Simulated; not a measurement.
Consider interstitial As in zinc-blende AlAs, charge state -1. These are PBE, PAW (plane waves to 420 eV) values and carry that method's errors.

Settings: 64 host sites, the relaxed PBE lattice, one k-point at (0.250, 0.250, 0.250), smearing 0.01 eV, spin-restricted, no image-charge correction. Static, classical nuclei. The charge state is imposed; whether it is stable for some Fermi level was not computed. Sites that were not tried may lie lower.

Barriers: single points on a 2×2×2 k-point mesh shifted by half a step at the bands' geometries (they differ from the bands' own by up to 0.11 eV, and are uncertain by about as much).

The step: several atoms move together, As the farthest (a rearrangement that moves the defect's centre by under 1 Å); the atom moves 1.96 Å along (-0.24, 0.00, 0.24) of the unit cell; the moving atom starts with neighbours Al at 2.37, 2 Al at 2.51; As at 2.47 Å and ends with Al at 2.37, 2 Al at 2.51; As at 2.47 Å.

### Question
Predict the migration barrier of this step from PBE, PAW.

### Answer
15.5 kcal/mol, and the same the other way to within the uncertainty. At the saddle the moving atom has neighbours Al at 2.36, Al at 2.51, 2 Al at 2.78; As at 2.43 Å. The saddle point's order was not checked, and it lies on a symmetry element of the cell, where a band can be held.
